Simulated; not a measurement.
Results of r²SCAN (PAW) for ZrO2 (model structure, started from the polar ZrO2 type, Pca2₁, No. 29, 12 atoms in the cell).

Settings: plane-wave cutoff 560 eV, 6×8×8 k mesh (along the axes of the cell as run), Fermi–Dirac smearing 0.01 eV, scalar-relativistic PAW data made under PBE.

Cell (relaxed at this level):

```xyz
12
Lattice="5.2866 0.0000 0.0000 0.0000 5.0722 0.0000 0.0000 0.0000 5.0977" Properties=species:S:1:pos:R:3 pbc="T T T"
Zr     0.1611     1.3513     1.2683
Zr     5.1255     3.7208     3.8172
Zr     2.8043     3.7208     1.2683
Zr     2.4822     1.3513     3.8172
O      1.9341     0.3432     0.5458
O      3.3525     4.7290     3.0947
O      4.5774     4.7290     0.5458
O      0.7092     0.3432     3.0947
O      1.2118     2.7200     0.0006
O      4.0748     2.3521     2.5495
O      3.8551     2.3521     0.0006
O      1.4315     2.7200     2.5495
```

Task: What does this level give for the band gap and direct gap at Γ?

Result: 
* **band gap**: 4.41 eV (on the SCF k mesh)
* **direct gap at Γ**: 4.93 eV

Spin–orbit coupling is not included.

The computed numbers hold no vibrational or temperature effects.

A model structure was made by putting elements into a prototype or built by hand; here it ended with the formula and space group of a phase in our tables.
